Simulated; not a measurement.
Input and output of a dielectric-response calculation for SnO2 (Pnnm, 6 atoms in the cell).

Computed with LDA (PW92), default PAW files made with PBE (plane waves).

```
SnO2
1.0
    4.80236     0.00000     0.00000
    0.00000     4.88118     0.00000
    0.00000     0.00000     3.25062
Sn O
2 4
Cartesian
  2.40118   2.44059   1.62531
  0.00000   0.00000   0.00000
  1.40157   1.56705   0.00000
  3.40079   3.31413   0.00000
  3.80275   0.87354   1.62531
  0.99961   4.00764   1.62531
```

Reference input (self-consistent single point, DFT, LDA (PW92), plane waves, default PAW files made with PBE): basis.ecutwfc = 420 eV; kpoints.mp_grid.grid = 5 5 8; hamiltonian.xc = lda; hamiltonian.pseudopotentials = {kind: paw} (the program's default PAW files); scf.occupations.method = fixed. This run's input differs from it in these lines:

Input:
```diff
@@ -14,3 +14,3 @@
 basis:
-  ecutwfc: 420.0
+  ecutwfc: 335.0
 kpoints:
@@ -22,6 +22,3 @@
   occupations: { method: fixed }
-output:
-  forces: true
-  eigenvalues: true
-  stress: true
+dielectric: {}
```

Log, with long lists cut:

```
SCF iter   1: F=—  HF=-13979.522620 eV  |F-HF|=—  |Δ(HF+E_count)|=         —  Δρ=2.39e-2  dr2=3.21e-1  ethr=1.77e-3  ⟨swp⟩=4.9  Hψ=11957  notcnv=0  defer=404
all-band conjugate gradients solve this SCF's bands
preconditioner: auto → Resta (q_TF=auto, 2.560 Å⁻¹)
SCF iter   2: F=—  HF=-13979.430568 eV  |F-HF|=—  |Δ(HF+E_count)|=   9.21e-2  Δρ=4.94e-3  dr2=7.26e-3  ethr=6.17e-4  ⟨swp⟩=2.1  Hψ=5209  notcnv=0  defer=404
   [... lines left out ...]
SCF iter   5: F=—  HF=-13979.429865 eV  |F-HF|=—  |Δ(HF+E_count)|=   9.04e-6  Δρ=6.55e-5  dr2=4.10e-6  ethr=3.12e-7  ⟨swp⟩=2.0  Hψ=4388  notcnv=0  defer=172
SCF iter   6: F=—  HF=-13979.429867 eV  |F-HF|=—  |Δ(HF+E_count)|=   2.78e-6  Δρ=9.27e-6  dr2=7.14e-8  ethr=7.88e-9  ⟨swp⟩=2.1  Hψ=4099  notcnv=0  defer=172
SCF iter   7: F=—  HF=-13979.429867 eV  |F-HF|=—  |Δ(HF+E_count)|=   1.80e-9  Δρ=1.99e-6  dr2=3.09e-9  ethr=1.37e-10  ⟨swp⟩=2.8  Hψ=5783  notcnv=0  defer=172
SCF iter   8: F=-13979.429867 eV  HF=-13979.429867 eV  |F-HF|=7.28e-12  |Δ(HF+E_count)|=  3.67e-10  Δρ=2.92e-7  dr2=6.52e-11  ethr=1.00e-12  ⟨swp⟩=7.7  Hψ=16327  notcnv=0
SCF 1 converged in 8 iterations: F = -13979.429867 eV  dr2 = 6.52e-11
DFPT response loops at Γ: preconditioner auto → Resta (q_TF=auto, 2.560 Å⁻¹)  ε∞=10.1 (no band partly filled) …
── the response to a field inside a basis, on 8×8×10 k-points: an SCF that follows is theirs, and a resumed run solves both again ──
Crystal: 6 atoms, lattice volume = 76.199 Å³
Bands: 27, of which v1, the nominal top of the filled ones, is band 26 counted from 1 (25 counted from 0)
k-points: 80
Initial density: handed on by an earlier stage of this run
Initial wavefunctions: pseudopotential atomic-orbital guess (no wavefunctions were taken with the density)
Eigensolver: Dense (80 Hₖ)
   [... lines left out ...]
Free energy (F): -13979.429867 eV
Fermi energy:    8.112360 eV
   [... lines left out ...]
         0.00000    0.00000   -2.28430
    site 5:
        -2.04552    0.76909    0.00000
         0.82490   -2.10761    0.00000
         0.00000    0.00000   -2.28430
  Z* charge neutrality: 1.327e-2 e pre-enforcement
  solved inside a basis spanned on kpoints, on 8×8×10 k-points transformed towards the longest dipole: ε∞ is read to err by 3.2e-2, Z* by 3.4e-2 e (field_mesh …
```

The run's two SCFs took 13 iterations in all, 8 of them in the first. 

Summary of the result:
| Quantity | Result |
|---|---|
| Free energy E − TS (on the zero of these files) | -13979.4299 eV |
| Top of the valence band (on the code's own zero) | 8.11 eV |
| Gap on the k-point mesh | 0.59 eV |
| ε∞ with ions clamped, solved on 8×8×10 k-points; the log estimates its error at about 0.03 (xx, yy, zz) | 5.13, 5.11, 5.36 |
| Born charges on the same 8×8×10 k-points (mean of the diagonal, e) | Sn 4.29, Sn 4.29, O -2.15, O -2.15, O -2.15, O -2.15 |

The starting cell comes from a database of computed structures (which also holds hypothetical and non-ambient phases and stackings), without a prior relaxation at this level. Its lattice was rescaled by up to half a per cent. The cutoff lies below the one recommended for these files.

Cost on one core of a shared machine: roughly 3 min.
